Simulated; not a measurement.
**What biaxial strain +2.08 %, plane normal [111], relaxed out of plane does to BP**

Start from BP in the zinc blende structure (space group F-43m, No. 216; a = 4.5484 Å). Axes: x, y, z lie along the cube axes.

It is then changed as follows: biaxial strain +2.08 %, plane normal [111], relaxed out of plane (Cartesian); in-plane vectors clamped, the third vector and the atoms free.

Calculations: PBE, PAW, 420 eV (no spin-orbit coupling). Settings: 12×12×12 k-points, 0.05 eV Fermi–Dirac smearing.

```csv
quantity,base,changed,shift
volume per atom,11.76 Å³,12.21 Å³,+0.45 Å³
space group,F-43m (No. 216),R3m (No. 160),–
shortest interatomic distance,1.969 Å,1.972 Å,+0.0022 Å
energy relative to the base (free energy F),0 meV/atom,+13 meV/atom,+13 meV/atom
"pressure (mean of the normal stresses, compression positive)",0.01 GPa,-5.57 GPa,-5.58 GPa
band gap,1.25 eV,1.17 eV,-0.08 eV
gap character,–,"indirect, Γ → F–Γ (17 % along)",–
smallest direct gap,3.39 eV,3.11 eV,-0.288 eV
hole mass,–,"0.15 mₑ out of plane, 0.54 mₑ in plane (at Γ)",–
"valence-band top at Γ (three highest levels, from the VBM)","0.00, 0.00, 0.00 eV","0.00, -0.16, -0.16 eV",–
out-of-plane strain,–,-0.38 %,–
ratio −ε⊥/ε∥,–,0.18,–
mean in-plane stress (compression positive),–,-8.4 GPa,–
```

Cost of the whole job for the changed cell (relaxation, final SCF and bands): very roughly 20 core-seconds.

Masses are band curvatures over ±0.01 Å⁻¹ around the edge. No phonon test of stability was made. Labels are those of the standard path for the cell's own space group.
